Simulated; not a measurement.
## Effect of holes 1.0×10^21 cm⁻³ on SnSe

Base system: SnSe in the rock salt structure (space group Fm-3m, No. 225; a = 6.019 Å).

Now apply this change: hole doping at 1.0×10^21 cm⁻³ (0.0545 per cell), with a uniform compensating background at fixed cell and a 300 K Fermi–Dirac width.

The values are results of r2SCAN, PAW, 500 eV (no spin-orbit coupling), earlier PAW set, not measurements. k-mesh 22×22×22 (Γ-centred); smearing 0.0259 eV (Fermi–Dirac).

```json
[
 {"quantity": "Fermi level relative to the doped band's edge (positive inside the band; rough, since the edge is the highest filled level sampled beside a likely band crossing near L)", "base": "–", "changed": "+0.38 eV", "shift": "–"}
]
```

Final structure:

```xyz
2
Lattice="0.0000 3.0096 3.0096 3.0096 0.0000 3.0096 3.0096 3.0096 0.0000" Properties=species:S:1:pos:R:3 pbc="T T T"
Sn     0.0000     0.0000     0.0000
Se     3.0096     3.0096     3.0096
```
Cell charge +0.05452.

Charged cell with a jellium background: band edges are those of the host's band count, energies are not comparable with the neutral cell, and many-body gap narrowing is missing. No phonon test of stability was made. The zero or small gap of SnSe can change with the level of theory.
